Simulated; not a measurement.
2HA TaS2 (model structure): properties by level of theory

```csv
level (code),lattice constant a (Å),c axis length (Å)
PBE,…,…
PBEsol,3.294,12.082
PBE-D3(BJ),…,11.737
PBE-D4,…,11.981
rVV10,3.362,…
```

Task: Some entries are withheld; supply them.

Result: 
- PBE, lattice constant a (Å): 3.341
- PBE, c axis length (Å): 13.981
- PBE-D3(BJ), lattice constant a (Å): 3.301
- PBE-D4, lattice constant a (Å): 3.312
- rVV10, c axis length (Å): 12.141

The program's density-functional and Hartree–Fock values are scalar-relativistic unless marked +SOC, with PAW data made under PBE.

Static lattice: no zero-point or thermal effects.

A model structure was made by putting elements into a prototype or built by hand; it is no filed structure, need not be a known phase, and can be a saddle point held by its symmetry.
